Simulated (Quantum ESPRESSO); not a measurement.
Output of a Quantum ESPRESSO run (abridged):

```
     Message from routine setup:
     using ibrav=0 with symmetry is DISCOURAGED, use correct ibrav instead
     G-vector sticks info
     --------------------
     sticks:   dense  smooth     PW     G-vecs:    dense   smooth      PW
     Sum        2245    2245    649                51131    51131    7879

     bravais-lattice index     =            0
     lattice parameter (alat)  =      10.7878  a.u.
     unit-cell volume          =     646.3634 (a.u.)^3
     number of atoms/cell      =            3
     number of atomic types    =            2
     number of electrons       =        43.00
     number of Kohn-Sham states=           26
     kinetic-energy cutoff     =      70.0000  Ry
     charge density cutoff     =     280.0000  Ry
     scf convergence threshold =      1.0E-10
     mixing beta               =       0.7000
     number of iterations used =            8  plain     mixing
     Exchange-correlation= SLA  PW   NOGX NOGC
                           (   1   4   0   0   0   0   0)

     crystal axes: (cart. coord. in units of alat)
               a(1) = (   1.000000   0.000000   0.000000 )
               a(2) = (  -0.500000   0.866025   0.000000 )
               a(3) = (   0.000000   0.000000   0.594493 )

     reciprocal axes: (cart. coord. in units 2 pi/alat)
               b(1) = (  1.000000  0.577350 -0.000000 )
               b(2) = (  0.000000  1.154701  0.000000 )
               b(3) = (  0.000000 -0.000000  1.682105 )

     ./Tl.upf
     Pseudo is Norm-conserving + core correction, Zval = 13.0
     Using radial grid of 1936 points,  6 beta functions with:

     ./Bi.upf
     Pseudo is Norm-conserving + core correction, Zval = 15.0
     Using radial grid of 1456 points,  8 beta functions with:

     atomic species   valence    mass     pseudopotential
     Tl               13.00   204.38000     Tl( 1.00)
     Bi               15.00   208.98040     Bi( 1.00)

     24 Sym. Ops., with inversion, found

   Cartesian axes

     site n.     atom                  positions (alat units)
         1        Tl     tau(   1) = (   0.0000000   0.0000000   0.0000000  )
         2        Bi     tau(   2) = (   0.5000000   0.2886751   0.2972466  )
         3        Bi     tau(   3) = (  -0.0000000   0.5773503   0.2972466  )

     number of k points=    35  Gaussian smearing, width (Ry)=  0.0100
                       cart. coord. in units 2pi/alat
        k(    1) = (   0.0000000   0.0000000   0.0000000), wk =   0.0069444
        k(    2) = (   0.0000000   0.0000000   0.2102631), wk =   0.0138889
        k(    3) = (   0.0000000   0.0000000   0.4205262), wk =   0.0138889
   [... 32 lines left out ...]

     Dense  grid:    51131 G-vectors     FFT dimensions: (  60,  60,  36)

     Initial potential from superposition of free atoms

     starting charge      42.9951, renormalised to      43.0000

     Self-consistent Calculation

     iteration #  1     ecut=    70.00 Ry     beta= 0.70
     Davidson diagonalization with overlap
     ethr =  1.00E-02,  avg # of iterations =  2.6

     Threshold (ethr) on eigenvalues was too large:
     Diagonalizing with lowered threshold

     Davidson diagonalization with overlap
     ethr =  1.52E-05,  avg # of iterations =  5.9

     total energy              =    -448.04416384 Ry
     estimated scf accuracy    <       0.00804379 Ry

     iteration #  2     ecut=    70.00 Ry     beta= 0.70
     Davidson diagonalization with overlap
     ethr =  1.87E-05,  avg # of iterations =  2.4

     total energy              =    -448.04578713 Ry
     estimated scf accuracy    <       0.00159331 Ry

     iteration #  3     ecut=    70.00 Ry     beta= 0.70
     Davidson diagonalization with overlap
     ethr =  3.71E-06,  avg # of iterations =  2.5

     total energy              =    -448.04619803 Ry
     estimated scf accuracy    <       0.00023561 Ry

   [... 3 blocks of this kind left out ...]

     iteration #  7     ecut=    70.00 Ry     beta= 0.70
     Davidson diagonalization with overlap
     ethr =  2.52E-11,  avg # of iterations =  2.5

     total energy              =    -448.04625865 Ry
     estimated scf accuracy    <          3.1E-10 Ry

     iteration #  8     ecut=    70.00 Ry     beta= 0.70
     Davidson diagonalization with overlap
     ethr =  7.25E-13,  avg # of iterations =  3.9

     End of self-consistent calculation

          k = 0.0000 0.0000 0.0000 (  6371 PWs)   bands (ev):

   -12.4631 -12.3798 -12.3798 -12.3635 -12.3071 -12.3071 -12.2964 -12.2964
   -12.2567 -12.2567  -2.4298  -1.2509  -0.9609  -0.9609  -0.8195  -0.8195
     0.4606   4.3186   7.3313   7.3313   8.5969   8.5969  12.6348  15.7007
    16.8587  16.8587

          k = 0.0000 0.0000 0.2103 (  6413 PWs)   bands (ev):

   -12.4361 -12.3789 -12.3789 -12.3343 -12.3170 -12.3170 -12.2956 -12.2956
   -12.2649 -12.2649  -2.2596  -1.1655  -0.9529  -0.9529  -0.8568  -0.8568
     0.6166   4.4334   7.4927   7.4927   8.8437   8.8437  11.0291  14.0563
    16.6829  16.6830

   [... 33 blocks of this kind left out ...]

     the Fermi energy is    10.5460 ev

!    total energy              =    -448.04625865 Ry
     estimated scf accuracy    <          1.2E-11 Ry
     smearing contrib. (-TS)   =      -0.00121961 Ry
     internal energy E=F+TS    =    -448.04503904 Ry

     The total energy is F=E-TS. E is the sum of the following terms:
     one-electron contribution =    -114.02920546 Ry
     hartree contribution      =      85.34920506 Ry
     xc contribution           =    -122.45257460 Ry
     ewald contribution        =    -296.91246405 Ry

     convergence has been achieved in   8 iterations

     Forces acting on atoms (cartesian axes, Ry/au):

     atom    1 type  1   force =     0.00000000    0.00000000    0.00000000
   [... zero for the other atoms too ...]

     Total force =     0.000000     Total SCF correction =     0.000000

          total   stress  (Ry/bohr**3)                   (kbar)     P=      -33.33
  -0.00022054   0.00000000   0.00000000          -32.44        0.00        0.00
   0.00000000  -0.00022054  -0.00000000            0.00      -32.44       -0.00
   0.00000000   0.00000000  -0.00023860            0.00        0.00      -35.10

   JOB DONE.
```

**Question.** What input produced this log?

**Answer.** Other spellings and defaults could give the same log, and not every line can be read from it. The input that was run (DFT, LDA (PW92), plane waves, PseudoDojo standard norm-conserving (LDA) pseudopotentials):

```fortran
&control
    calculation = 'scf'
    prefix = 'pwscf'
    outdir = './tmp'
    pseudo_dir = './'
    tprnfor = .true.
    tstress = .true.
/
&system
    ibrav = 0
    nat = 3
    ntyp = 2
    ecutwfc = 70
    occupations = 'smearing'
    smearing = 'gaussian'
    degauss = 0.0099958
/
&electrons
    conv_thr = 1.0d-10
    mixing_beta = 0.7
/
ATOMIC_SPECIES
Tl   204.3800  Tl.upf
Bi   208.9804  Bi.upf
ATOMIC_POSITIONS crystal
Tl    0.000000000    0.000000000    0.000000000
Bi    0.666666667    0.333333333    0.500000000
Bi    0.333333333    0.666666667    0.500000000
K_POINTS automatic
6 6 8  0 0 0
CELL_PARAMETERS angstrom
   5.708660242     0.000000000     0.000000000
  -2.854330121     4.943844791     0.000000000
   0.000000000     0.000000000     3.393760000
```

The starting cell comes from a database of computed structures (which also holds hypothetical and non-ambient phases and stackings), without a prior relaxation at this level. With a pressure of about -3 GPa the cell is away from its equilibrium volume at this level.
